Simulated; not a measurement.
We look at the formation energy of GaCu3H6(ClO3)2 (R-3m) from the elements. Reaction: Ga (Cmce) + 3 Cu (fcc) + Cl2 (gas) + 3 H2 (gas) + 3 O2 (gas) → GaCu3H6(ClO3)2 (R-3m). The sign is products less reactants. The value is per atom of the solid.

GaCu3H6(ClO3)2 (R-3m), 18 atoms in the cell; this is a cell from a database of computed structures that this text hasn't matched to a measured one; metallic (partly filled levels) with PBE; spin state with PBE: parallel moments, net moment 2.0 μB a cell, k-point mesh 6×6×6 on the run's own vectors.
```yaml
crystal:
  lattice:
    - [3.55822, 2.05434, 4.55337]
    - [-3.55822, 2.05434, 4.55337]
    - [0.00000, -4.10867, 4.55337]
  atoms:
    - { symbol: Ga, position: [0.50000, 0.50000, 0.50000] }
    - { symbol: Cu, position: [0.50000, 0.50000, 0.00000] }
    - { symbol: Cu, position: [0.00000, 0.50000, 0.50000] }
    - { symbol: Cu, position: [0.50000, 0.00000, 0.50000] }
    - { symbol: H, position: [0.17637, 0.76115, 0.76115] }
    - { symbol: H, position: [0.82363, 0.23885, 0.23885] }
    - { symbol: H, position: [0.76115, 0.17637, 0.76115] }
    - { symbol: H, position: [0.23885, 0.82363, 0.23885] }
    - { symbol: H, position: [0.76115, 0.76115, 0.17637] }
    - { symbol: H, position: [0.23885, 0.23885, 0.82363] }
    - { symbol: Cl, position: [0.81345, 0.81345, 0.81345] }
    - { symbol: Cl, position: [0.18655, 0.18655, 0.18655] }
    - { symbol: O, position: [0.35300, 0.72014, 0.72014] }
    - { symbol: O, position: [0.64700, 0.27986, 0.27986] }
    - { symbol: O, position: [0.72014, 0.35300, 0.72014] }
    - { symbol: O, position: [0.27986, 0.64700, 0.27986] }
    - { symbol: O, position: [0.72014, 0.72014, 0.35300] }
    - { symbol: O, position: [0.27986, 0.27986, 0.64700] }
```

Ga (Cmce), 4 atoms in the cell, k-point mesh 16×16×14 on the run's own vectors. Conventional cell: a = 4.5914 Å, b = 7.7352 Å, c = 4.5770 Å, α = β = γ = 90.00°.

Cu (fcc, Fm-3m), 1 atom in the cell; spin state with PBE: run without spin, k-point mesh 28×28×28 on the run's own vectors. Conventional cell: a = b = c = 3.6298 Å, α = β = γ = 90.00°.

An isolated Cl2 molecule (singlet) in a box of 11 × 11 × 14 Å.

An isolated H2 molecule (singlet) in a box of 11 × 11 × 13 Å.

An isolated O2 molecule (triplet) in a box of 11 × 11 × 13 Å.

Computed with an electronic-structure code (plane waves, PAW), the program's default PAW set, cutoff 420 eV, 500 eV for r2SCAN. The structures are at rest with PBE; other levels are single points on them. Neutral cells; Fermi-Dirac smearing of at most 0.10 eV in the solids, energies taken to zero width. The lattices are those relaxed with PBE, so at other levels the solids can be strained, which adds to the spread. Larger cells are relaxed on a coarser mesh till forces fall under 0.03 eV/Å, which some starts already meet. A dispersion term (D3(BJ), or D4 for r2SCAN) was computed beside these levels and is taken off wherever the name lacks it. Static lattices, no vibrational contributions. The structures are the rest points that the relaxations reached, not proven lowest. No Hubbard U is applied. Spin states are those reached from the starting moments, not proven ground states. Where moments are parallel, another order may lie lower.

**Question.** Estimate the value that PBE returns for this input.

**Answer.** -0.94 eV/atom, for Ga (Cmce) + 3 Cu (fcc) + Cl2 (gas) + 3 H2 (gas) + 3 O2 (gas) → GaCu3H6(ClO3)2 (R-3m).

**Question.** How does the value move with the functional?

**Answer.** 
```
Functional  value (eV/atom)  less PBE
----------  ---------------  --------
r2SCAN                -1.07     -0.13
```

The levels shown span 0.13 eV/atom, from r2SCAN (-1.07) to PBE (-0.94).

The program is a first-principles code.
